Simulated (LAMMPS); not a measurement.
An MD run on a melt made from SiC (zinc blende), 1000 atoms, at 1600 K and 0 GPa, brought to that temperature within a few picoseconds.

Model: classical MD, pair style gw, file SiC.gw; code LAMMPS.

```csv
frequency (THz),"spectral density (1/THz), total","spectral density (1/THz), C","spectral density (1/THz), Si"
0.2955,0.0006,0.0002,0.0004
1.478,0.0050,0.0016,0.0035
2.659,0.0145,0.0042,0.0103
3.841,0.0347,0.0090,0.0257
5.024,0.0460,0.0120,0.0341
6.206,0.0539,0.0141,0.0398
7.387,0.0533,0.0144,0.0389
8.569,0.0480,0.0131,0.0349
9.752,0.0368,0.0103,0.0265
10.93,0.0303,0.0078,0.0225
12.11,0.0288,0.0067,0.0221
13.30,0.0273,0.0062,0.0211
14.48,0.0211,0.0060,0.0151
15.66,0.0170,0.0070,0.0100
16.84,0.0171,0.0092,0.0079
18.02,0.0189,0.0124,0.0065
19.21,0.0250,0.0183,0.0067
20.39,0.0327,0.0249,0.0078
21.57,0.0375,0.0289,0.0086
22.75,0.0414,0.0323,0.0091
23.93,0.0481,0.0375,0.0106
25.12,0.0478,0.0367,0.0111
26.30,0.0413,0.0313,0.0100
27.48,0.0311,0.0232,0.0079
28.66,0.0220,0.0162,0.0058
29.84,0.0145,0.0106,0.0039
31.03,0.0095,0.0069,0.0026
32.21,0.0069,0.0050,0.0020
33.39,0.0050,0.0035,0.0014
34.57,0.0039,0.0027,0.0012
35.75,0.0033,0.0023,0.0010
36.94,0.0028,0.0019,0.0008
38.12,0.0023,0.0016,0.0007
39.30,0.0020,0.0014,0.0006
40.48,0.0018,0.0012,0.0005
41.66,0.0016,0.0011,0.0005
42.85,0.0014,0.0009,0.0004
44.03,0.0013,0.0009,0.0004
45.21,0.0011,0.0008,0.0004
46.39,0.0010,0.0007,0.0003
47.57,0.0009,0.0006,0.0003
48.76,0.0008,0.0005,0.0003
49.94,0.0007,0.0005,0.0002
51.12,0.0006,0.0004,0.0002
52.30,0.0005,0.0003,0.0002
53.48,0.0004,0.0003,0.0002
54.66,0.0004,0.0002,0.0001
55.85,0.0003,0.0002,0.0001
57.03,0.0003,0.0002,0.0001
58.21,0.0003,0.0002,0.0001
```

Main features:
- state found: slow or partial motion within 60 ps, no clear phase
- mean frequency of the velocity spectrum: 17.0 THz

Caution: enthalpy drifts during the constant-pressure average: a transition or slow ageing; fluctuation values are void. In the fixed-volume run that followed, the mean pressure was -1.9 GPa, not 0. Caution: at ambient pressure real SiC sublimes or decomposes before or as it melts, so the melt that this disordered, barely diffusing state was cooled from is the model's.
